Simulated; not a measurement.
**Worked sum: energy of the reaction between neutral defects in C (diamond, Fd-3m)**

Subject: the energy of the reaction between neutral defects in C (diamond, Fd-3m). Reaction: cell B + Li (bcc) → cell A. Negative: the products are lower in energy.

A: a supercell of 128 sites of C (diamond, Fd-3m) with three times N on a C site (3 C at 1.49 Å and 1 Li at 1.71 Å); Li on a C site (4 N at 1.71 Å) and more; the closest two of these centres are 1.7 Å apart, the farthest 2.8 Å; an odd number of electrons; spin state with PBE: no moments.

B: a supercell of 128 sites of C (diamond, Fd-3m) with one empty C site amid 4 N; four times N on a C site (3 C at 1.48 Å); the closest two of these centres are 1.7 Å apart, the farthest 2.7 Å; spin state with PBE: run without spin.

Method: PAW, neutral cells at 0 K with nuclei at rest, on structures from PBE. The program runs with its PAW set soft_1. Larger cells are relaxed from a start prepared with the learned potential CHGNet, on a coarser mesh till forces fall under 0.03 eV/Å, which some starts already meet. A dispersion term (D3(BJ), or D4 for r2SCAN) was computed beside these levels and is taken off wherever the name lacks it. Space groups of crystals are read within 0.01 Å. Cell B has symmetry F-43m within 0.02 Å and got no random move, so less symmetric positions, which may lie lower, weren't tried.

Total energies of the cells in eV, at zero smearing width. They compare only within one column; the weights balance every element.

| cell | atoms | weight | PBE |
|---|---|---|---|
| A: C:Li_C + 4 N_C | 128 | +1 | -32583.34599 |
| B: C:4 N_C + V_C | 127 | −1 | -32380.89698 |
| Li (bcc) | 1 | −1 | -204.68744 |

PBE: (-32583.34599) − (-32380.89698) − (-204.68744) = 2.238 eV.

What follows from the PBE value: Per mole of the reaction as written, 2.238 eV × 96.485 = 215.9 kJ.
